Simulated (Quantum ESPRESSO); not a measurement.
Output of a Quantum ESPRESSO run (abridged):

```
     G-vector sticks info
     --------------------
     sticks:   dense  smooth     PW     G-vecs:    dense   smooth      PW
     Sum        1513    1513    429                44395    44395    6667

     bravais-lattice index     =            1
     lattice parameter (alat)  =       7.7246  a.u.
     unit-cell volume          =     460.9286 (a.u.)^3
     number of atoms/cell      =            4
     number of atomic types    =            2
     number of electrons       =        20.00
     number of Kohn-Sham states=           14
     kinetic-energy cutoff     =      80.0000  Ry
     charge density cutoff     =     320.0000  Ry
     scf convergence threshold =      1.0E-09
     mixing beta               =       0.3000
     number of iterations used =            8  plain     mixing
     Exchange-correlation= PBE
                           (   1   4   3   4   0   0   0)

     crystal axes: (cart. coord. in units of alat)
               a(1) = (   1.000000   0.000000   0.000000 )
               a(2) = (   0.000000   1.000000   0.000000 )
               a(3) = (   0.000000   0.000000   1.000000 )

     reciprocal axes: (cart. coord. in units 2 pi/alat)
               b(1) = (  1.000000  0.000000  0.000000 )
               b(2) = (  0.000000  1.000000  0.000000 )
               b(3) = (  0.000000  0.000000  1.000000 )

     ./Sc.upf
     Pseudo is Norm-conserving + core correction, Zval = 11.0
     Using radial grid of 1662 points,  6 beta functions with:

     ./Al.upf
     Pseudo is Norm-conserving + core correction, Zval =  3.0
     Using radial grid of 1876 points,  6 beta functions with:

     atomic species   valence    mass     pseudopotential
     Sc               11.00    44.95590     Sc( 1.00)
     Al                3.00    26.98150     Al( 1.00)

     48 Sym. Ops., with inversion, found

   Cartesian axes

     site n.     atom                  positions (alat units)
         1        Sc     tau(   1) = (   0.0000000   0.0000000   0.0000000  )
         2        Al     tau(   2) = (   0.0000000   0.5000000   0.5000000  )
         3        Al     tau(   3) = (   0.5000000   0.0000000   0.5000000  )
         4        Al     tau(   4) = (   0.5000000   0.5000000   0.0000000  )

     number of k points=    10  Fermi-Dirac smearing, width (Ry)=  0.0073
                       cart. coord. in units 2pi/alat
        k(    1) = (   0.0000000   0.0000000   0.0000000), wk =   0.0160000
        k(    2) = (   0.0000000   0.0000000   0.2000000), wk =   0.0960000
        k(    3) = (   0.0000000   0.0000000   0.4000000), wk =   0.0960000
   [... 7 lines left out ...]

     Dense  grid:    44395 G-vectors     FFT dimensions: (  45,  45,  45)

     Initial potential from superposition of free atoms

     starting charge      19.9900, renormalised to      20.0000

     Self-consistent Calculation

     iteration #  1     ecut=    80.00 Ry     beta= 0.30
     Davidson diagonalization with overlap
     ethr =  1.00E-02,  avg # of iterations =  2.3

     Threshold (ethr) on eigenvalues was too large:
     Diagonalizing with lowered threshold

     Davidson diagonalization with overlap
     ethr =  2.30E-04,  avg # of iterations =  6.3

     total energy              =    -110.82994341 Ry
     estimated scf accuracy    <       0.03705909 Ry

     iteration #  2     ecut=    80.00 Ry     beta= 0.30
     Davidson diagonalization with overlap
     ethr =  1.85E-04,  avg # of iterations =  3.6

     total energy              =    -110.83090362 Ry
     estimated scf accuracy    <       0.01183863 Ry

     iteration #  3     ecut=    80.00 Ry     beta= 0.30
     Davidson diagonalization with overlap
     ethr =  5.92E-05,  avg # of iterations =  4.3

     total energy              =    -110.83040053 Ry
     estimated scf accuracy    <       0.00368955 Ry

   [... 6 blocks of this kind left out ...]

     iteration # 10     ecut=    80.00 Ry     beta= 0.30
     Davidson diagonalization with overlap
     ethr =  2.60E-09,  avg # of iterations =  4.6

     total energy              =    -110.83085932 Ry
     estimated scf accuracy    <       0.00000007 Ry

     iteration # 11     ecut=    80.00 Ry     beta= 0.30
     Davidson diagonalization with overlap
     ethr =  3.56E-10,  avg # of iterations =  4.5

     End of self-consistent calculation

          k = 0.0000 0.0000 0.0000 (  5497 PWs)   bands (ev):

   -39.7887 -18.4872 -18.4872 -18.4872  -0.7920   6.6030   6.6030   7.4163
     7.4163   7.4163  10.5150  10.5169  10.5169  10.5169

          k = 0.0000 0.0000 0.2000 (  5566 PWs)   bands (ev):

   -39.7883 -18.4983 -18.4863 -18.4863  -0.4265   4.6760   6.8851   7.4560
     7.4560   8.5800  10.3502  10.3502  10.6234  11.6858

   [... 8 blocks of this kind left out ...]

     the Fermi energy is     9.3063 ev

!    total energy              =    -110.83085934 Ry
     estimated scf accuracy    <          3.1E-10 Ry
     smearing contrib. (-TS)   =      -0.00290453 Ry
     internal energy E=F+TS    =    -110.82795481 Ry

     The total energy is F=E-TS. E is the sum of the following terms:
     one-electron contribution =     -43.11523013 Ry
     hartree contribution      =      28.51383086 Ry
     xc contribution           =     -22.86185100 Ry
     ewald contribution        =     -73.36470454 Ry

     convergence has been achieved in  11 iterations

     Forces acting on atoms (cartesian axes, Ry/au):

     atom    1 type  1   force =     0.00000000    0.00000000    0.00000000
   [... zero for the other atoms too ...]

     Total force =     0.000000     Total SCF correction =     0.000000

          total   stress  (Ry/bohr**3)                   (kbar)     P=        9.40
   0.00006391   0.00000000   0.00000000            9.40        0.00        0.00
   0.00000000   0.00006391   0.00000000            0.00        9.40        0.00
   0.00000000   0.00000000   0.00006391            0.00        0.00        9.40

   JOB DONE.
```

Question: Write an input that gives this output.

Answer: Other spellings and defaults could give the same log, and not every line can be read from it. The input that was run (DFT, PBE, plane waves, PseudoDojo standard norm-conserving (PBE) pseudopotentials):

```fortran
&control
 calculation = 'scf'
 prefix = 'pwscf'
 outdir = './tmp/'
 pseudo_dir = './'
 tprnfor = .true.
 tstress = .true.
/
&system
 ibrav = 1
 celldm(1) = 7.724633480
 nat = 4
 ntyp = 2
 ecutwfc = 80
 occupations = 'smearing'
 smearing = 'fermi-dirac'
 degauss = 0.0073499
/
&electrons
 conv_thr = 1.0d-9
 mixing_beta = 0.3
/
ATOMIC_SPECIES
Sc    44.9559  Sc.upf
Al    26.9815  Al.upf
ATOMIC_POSITIONS crystal
Sc    0.000000000    0.000000000    0.000000000
Al    0.000000000    0.500000000    0.500000000
Al    0.500000000    0.000000000    0.500000000
Al    0.500000000    0.500000000    0.000000000
K_POINTS automatic
5 5 5  0 0 0
```

The starting cell has typed, rounded lattice constants, without a prior relaxation at this level. Its lattice was rescaled by up to half a per cent.
